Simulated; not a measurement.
Ba with two functionals, x(Ca) = 0.25, 4 atoms, Fm-3m

Base system: Ba in the bcc (W type) structure (space group Im-3m, No. 229; a = 5.020 Å).

(Cell as relaxed with PBE.)

Levels (PAW): PBE (420 eV, no spin-orbit coupling); r2SCAN (500 eV, no SOC).

Each level relaxes its own structure.

| base | PBE | r2SCAN |
|---|---|---|
| volume per atom | 63.25 Å³ | 65.11 Å³ |
| lattice parameter a | 5.020 Å | 5.069 Å |
| band gap | zero | zero |

It is then changed as follows: Ca replaces 25.0 % of the Ba, ordered in a cell of 4 atoms (starting symmetry Fm-3m) and fully relaxed.

```tsv
quantity	PBE	r2SCAN
shortest interatomic distance	4.203 Å	…
deviation of the volume from the linear (Vegard-type) interpolation	-1.4 %	…
band gap	zero	…
mixing energy (to 0.01 eV only: unlike meshes or grids)	+0.02 eV/atom	…
```

**Question.** Predict the r2SCAN column.

**Answer.** 
- shortest interatomic distance, r2SCAN: 4.248 Å
- deviation of the volume from the linear (Vegard-type) interpolation, r2SCAN: -1.1 %
- band gap, r2SCAN: zero
- mixing energy (to 0.01 eV only: unlike meshes or grids), r2SCAN: +0.02 eV/atom

PBE's shortest interatomic distance lies 0.045 Å below r2SCAN's (1.1 %); PBE's deviation of the volume from the linear lies 0.3 % below r2SCAN's; the two agree on the band gap and mixing energy. Neither level is exact; r2SCAN is the comparison here, not a measurement.

These are small ordered cells, not random alloys; other orderings at the same x differ. Stability against distortions was not tested. This is not the structure that Ca has at room temperature and ambient pressure.
